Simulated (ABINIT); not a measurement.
**Convergence study of the SCF threshold for MgO (I4mm, 2 atoms in the cell)**

```yaml
crystal:
  lattice:
    - [0.00000, 2.09869, 2.09869]
    - [2.09869, 0.00000, 2.09869]
    - [2.09869, 2.09869, 0.00000]
  atoms:
    - { symbol: Mg, position: [0.01191, 0.01191, 0.98809] }
    - { symbol: O, position: [0.50000, 0.50000, 0.50000] }
```

Method: PBE, PAW (JTH v2.0 PBE PAW) (plane waves; ABINIT 10.0.3).

Base settings: pseudos = [Mg.GGA_PBE-JTH.xml, O.GGA_PBE-JTH.xml]; ecut = 48 Ry; pawecutdg = 96 Ry; pawxcdev = 0; ixc = 11; occopt = 3; tsmear = 0.00073499 Ha; ngkpt = 6 6 6; nshiftk = 1; shiftk = 0 0 0.

In this ladder: tolvrs = default.

The mesh stays at the base's, so the ladder's end is converged at best in this setting alone.

Only quantities that move along the ladder and can be compared are tabulated.

The count of work is k-points × plane waves × bands × iterations; it is no time. 

The starting cell has typed, rounded lattice constants, without a prior relaxation at this level. Its lattice was rescaled by up to half a per cent. One atom was moved a little off its site on purpose. In the base run, with a pressure of about 7 GPa the cell is away from its equilibrium volume at this level.

| toldfe | pressure (GPa) | largest difference of a force vector from the last step's (eV/Å) | gap on the mesh (eV) | count of work / last |
|---|---|---|---|---|
| 0.0037 Ha | 8.09 | 0.024 | 4.806 | 0.21 |
| 0.00037 Ha | 8.09 | 0.024 | 4.806 | 0.21 |
| 3.7e-05 Ha | 6.63 | 0.000 | 4.831 | 0.29 |
| 3.7e-06 Ha | 6.69 | 0.000 | 4.831 | 0.38 |
| 3.7e-07 Ha | 6.69 | 0.000 | 4.831 | 0.38 |
| 3.7e-08 Ha | 6.72 | 0.000 | 4.831 | 0.42 |
| 3.7e-09 Ha | 6.74 | 0.000 | 4.831 | 0.46 |
| 3.7e-10 Ha | 6.74 | 0.000 | 4.831 | 0.50 |
| 3.7e-12 Ha | 6.74 | 0.000 | 4.831 | 0.58 |
| 3.7e-14 Ha | 6.74 | 0.000 | 4.831 | 1.0 |

Coarsest toldfe that holds the gap on the mesh within 0.01 eV of the last step, with all finer ones: 3.7e-05 Ha, at 0.29 of the last step's count of work; the step before is off by 0.026 eV.

Coarsest toldfe that holds the pressure within 1 GPa of the last step, with all finer ones: 3.7e-05 Ha, at 0.29 of the last step's count of work; the step before is off by 1.4 GPa.

Coarsest toldfe that holds the forces within 0.02 eV/Å of the last step, with all finer ones: 3.7e-05 Ha, at 0.29 of the last step's count of work; the step before is off by 0.024 eV/Å.

Two neighbours can agree and both be off: 0.0037 Ha and 0.00037 Ha differ by 0.00 GPa in the pressure, yet lie about 1.4 GPa from the last step.
